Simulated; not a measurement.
Functionals compared on F on the 1x1 (100) surface of rock-salt LiF (cut with top plane F + Li), one in a 2x2 cell, started at the site 'top Li', in the program (plane waves, PAW). The structure was relaxed with PBE; the other rows are single points on it, each with its references at the same level. Cutoff 420 eV (500 eV for r2SCAN). The points keep PBE's geometry, so the relaxation of a polaron and the settling of charge on one site are left out. HSE06 used the coarser mesh 3x3x1.

Slab: 33 atoms, 6.1 Å thick at the start under the adsorbate (thin: gaps and levels are the slab's own); k 4x4x1, smearing 0.01 eV, dipole-corrected; 16 atoms held, the rest relaxed; held to the start's symmetry, so lower structures may exist; spin-polarised, ending with about 1.0 μB a cell, a value that depends on the mesh; orders that need a larger cell were not tried, no spin-orbit, no U, no dispersion correction. The slab shows no gap on its mesh. These notes are the PBE run's. r2SCAN: The program's check for a lower electronic state was not made. HSE06: The program's check for a lower electronic state was not made. Adsorption energies are against ½ F2(g). A negative adsorption energy means that the adsorbate is more stable on the surface than in its reference.

| functional | adsorption energy (eV) |
|---|---|
| PBE | 0.78 |
| RPBE | 0.77 |
| r2SCAN | 0.95 |
| HSE06 | 0.85 |

The program is an electronic-structure code.
